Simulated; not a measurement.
Data:

```xyz
2
Lattice="-0.0276 2.8829 2.9546 2.8829 -0.0276 2.9546 2.8552 2.8552 0.0000" Properties=species:S:1:pos:R:3 pbc="T T T"
Cd     0.0000     0.0000    -0.0125
S      1.4276     1.4276     1.4898
```

Level of theory: PBEsol with spin-orbit coupling, rigid bands (plane waves, PAW). Condition of this run: uniaxial stress along [110] of 1 GPa (compression positive) (the target of the relaxation). How the cell was made: cell and atoms relaxed with PBEsol, then loaded as said.

Problem. Predict the electron conductivity mass (n e² τ/σ) at 300 K, by direction if it differs.

Solution. 0.126 (x), 0.126 (y), 0.130 (z) mₑ.

Problem. Predict the hole conductivity mass (n e² τ/σ) at 300 K, by direction if it differs.

Solution. 0.56 (x), 0.56 (y), 0.91 (z) mₑ, from the diagonal of the conductivity tensor. The equal values along x and y hide a strong anisotropy in the xy plane: the tensor has a large positive xy element, so holes are much lighter along the load axis [110] than perpendicular to it in that plane.

Problem. And the band gap?

Solution. 0.95 eV at this level; semilocal functionals usually fall short of the measured gap.

Rigid bands, one relaxation time for all states, no polarons.

CdS under load (space group Imm2) is not the form stable at room temperature and pressure; it is a metastable, high-pressure, high- or low-temperature or hypothetical form.
